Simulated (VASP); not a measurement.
# InP: stress against strain

InP (zinc blende, F-43m, 26.410 Å³/atom and stress up to 0.07 GPa in the relaxed cell, cube axes along x, y and z) under an equal strain ε along x and y, with z held. PBE in VASP (plane waves, PAW), 480 eV, 10×10×10 Γ-centred mesh, Gaussian smearing 0.05 eV; ions are relaxed, or left where forces stay under 0.02 eV/Å, within the symmetry of each cell. Stress is positive for a compressed cell.

Here s stands for strain and y for stress xx.

| strain (%) | stress xx (GPa) |
|---|---|
| -1.50 | 2.22 |
| -1.00 | 1.47 |
| -0.50 | 0.76 |
| 0.00 | 0.07 |
| 0.50 | -0.58 |
| 1.00 | -1.20 |
| 1.50 | -1.79 |
| 3.00 | ? |

Using a straight line, estimate the missing y at s = 3.00 from the other rows, showing the fit.

Means: s 0, y 0.136. About the means, the sum of products is -9.3550 and the sum of squares of s is 7.0000; the slope is their ratio. Least squares gives y = 0.136 - 1.3364·s. Residuals (row less fit): 0.079, -0.002, -0.044, -0.066, -0.048, 0.000, 0.079; standard error 0.065 (degrees of freedom: 5). The slope gives the elastic constants C11 + C12 = 134 ± 2 GPa (± standard error of the fit, which holds the terms cut off). At the withheld row, y = 0.136 - 1.3364 × 3.0 = -3.873 GPa. The calculation gives -3.39 GPa, 0.483 GPa above the prediction (8.6 % of the range of y in the table). The row lies outside the fitted rows, so this is an extrapolation. From the scatter of the fitted rows alone, a prediction at this place has a standard error of 0.101 GPa, so the miss is 4.8 times that.

A polynomial of degree 2 through the 12 other runs of the series gives -3.37 there, so most of the miss is curvature that the fit leaves out. This level leaves no gap over 0.05 eV at strain 3.00 %. Rows are the converged runs of the series near zero and its far end, less any whose ions stayed unrelaxed beside relaxed ones; series whose fitted rows scatter by over a few per cent of the range, as at a crossing or softening among them, aren't shown in this form. Most that stay on the fit to the last digits aren't either.
